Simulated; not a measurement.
Input and output of a self-consistent single point for octahedral 1T-type MoS2 (R3m with one atom displaced, 3 atoms in the cell) (unnamed code).

Level of theory: PBEsol, default PAW files made with PBE (plane waves; the unnamed code).

```
MoS2
1.0
    1.60286     0.92541     6.35696
   -1.60286     0.92541     6.35696
    0.00000    -1.85083     6.35696
Mo S
1 2
Direct
  0.00262   0.00262   0.00262
  0.24885   0.24885   0.24885
  0.75115   0.75115   0.75115
```

Reference input (self-consistent single point, DFT, PBEsol, plane waves, default PAW files made with PBE): basis.ecutwfc = 30.9 Ry; kpoints.mp_grid.grid = 12 12 12; hamiltonian.xc = pbesol; hamiltonian.pseudopotentials = {kind: paw} (the program's default PAW files); scf.occupations.method = fermi_dirac; scf.occupations.width = 0.0073 Ry. This run's input differs from it in these lines:

Unnamed-code input:
```diff
@@ -13,3 +13,3 @@
   mp_grid:
-    grid: [12, 12, 12]
+    grid: [6, 6, 6]
 hamiltonian:
@@ -21,3 +21,3 @@
     method: fermi_dirac
-    width: 0.0073 Ry
+    width: 0.0037 Ry
 output:
```

Log, with long lists cut:

```
SCF iter   1: F=—  HF=-6669.279367 eV  |F-HF|=—  |Δ(HF+E_count)|=         —  Δρ=5.70e-3  dr2=1.33e-2  ethr=1.77e-3  ⟨swp⟩=5.8  Hψ=2933  notcnv=0
all-band conjugate gradients solve this SCF's bands
preconditioner: auto → LDOS
SCF iter   2: F=—  HF=-6669.277612 eV  |F-HF|=—  |Δ(HF+E_count)|=   1.76e-3  Δρ=2.16e-3  dr2=2.45e-3  ethr=5.12e-5  ⟨swp⟩=2.0  Hψ=1263  notcnv=0
SCF iter   3: F=—  HF=-6669.276691 eV  |F-HF|=—  |Δ(HF+E_count)|=   9.21e-4  Δρ=2.67e-4  dr2=8.34e-5  ethr=9.42e-6  ⟨swp⟩=2.0  Hψ=885  notcnv=0
SCF iter   4: F=—  HF=-6669.276651 eV  |F-HF|=—  |Δ(HF+E_count)|=   3.95e-5  Δρ=1.25e-4  dr2=2.82e-5  ethr=3.21e-7  ⟨swp⟩=2.0  Hψ=778  notcnv=0
SCF iter   5: F=—  HF=-6669.276647 eV  |F-HF|=—  |Δ(HF+E_count)|=   4.16e-6  Δρ=3.67e-5  dr2=8.58e-7  ethr=1.09e-7  ⟨swp⟩=2.2  Hψ=695  notcnv=0
SCF iter   6: F=-6669.276647 eV  HF=-6669.276647 eV  |F-HF|=1.34e-8  |Δ(HF+E_count)|=   1.35e-7  Δρ=9.65e-6  dr2=6.33e-8  ethr=3.85e-10  ⟨swp⟩=6.1  Hψ=2651  notcnv=0
SCF 1 converged in 6 iterations: F = -6669.276647 eV  dr2 = 6.33e-8
Free energy (F): -6669.276647 eV
Internal energy: -6669.268924 eV  (E = F + TS)
E sigma→0 (E₀):  -6669.272786 eV
Entropy (-TS):   -0.007723 eV (-2.574 meV/atom)
Fermi energy:    9.994806 eV
--- Forces (eV/Å), atoms counted from 1 ---
  atom   1  Mo     0.00000000    -0.00000000    -0.97390051
  atom   2  S      0.00000000     0.00000000     1.22184046
  atom   3  S      0.00000000    -0.00000000    -0.24784225
--- Stress (GPa, compression-positive) ---
       -7.494503       0.000000       0.000000
        0.000000      -7.494503       0.000000
        0.000000       0.000000      -7.821131
  P = ⅓ Tr σ = -7.6034 GPa (-76.034 kbar)
  The stress holds the Pulay correction. Without it, at fixed plane waves, as pw.x and ABINIT print it: P = -7.6148 GPa
```

The run converged in 6 iterations. Against the reference run the free energy goes down by 3.7 meV/atom, the pressure goes from -7.46 to -7.60 GPa and the largest force goes from 1.186 to 1.222 eV/Å.

The starting cell comes from a database of computed structures (which also holds hypothetical and non-ambient phases and stackings), without a prior relaxation at this level. Its lattice was rescaled by up to half a per cent. One atom (Mo) was moved a little off its site on purpose, which takes away the inversion centre and leaves R3m. This is the metallic 1T-type layer, not the semiconducting 3R polytype, which has the same space group. Spin polarisation is off. With a pressure of about -8 GPa the cell is away from its equilibrium volume at this level. Forces in this geometry exceed 1 eV/Å. The unnamed code's pressure includes its estimate of the finite-basis (Pulay) stress.
